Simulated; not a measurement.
TaC under a change: 4.5 GPa

Take TaC in the rock salt structure (space group Fm-3m, No. 225; a = 4.476 Å) as the base.

Modification: a hydrostatic pressure of 4.5 GPa.

Calculations: Kohn–Sham DFT with the PBE functional, run with PAW and 420 eV plane waves, no spin-orbit coupling. k-mesh 18×18×18 (Γ-centred); smearing 0.05 eV (Fermi–Dirac).

The volume per atom decreases by 0.15 Å³ (11.21 Å³ → 11.06 Å³) and the density rises by 0.19 g/cm³ (14.29 g/cm³ → 14.49 g/cm³). The lattice parameter a falls by 0.020 Å (4.476 Å → 4.456 Å) and the shortest interatomic distance falls by 0.010 Å (2.238 Å → 2.228 Å). The band gap remains zero.

Relaxations keep the symmetry of their start, so a distortion to a lower symmetry or another phase is not found.
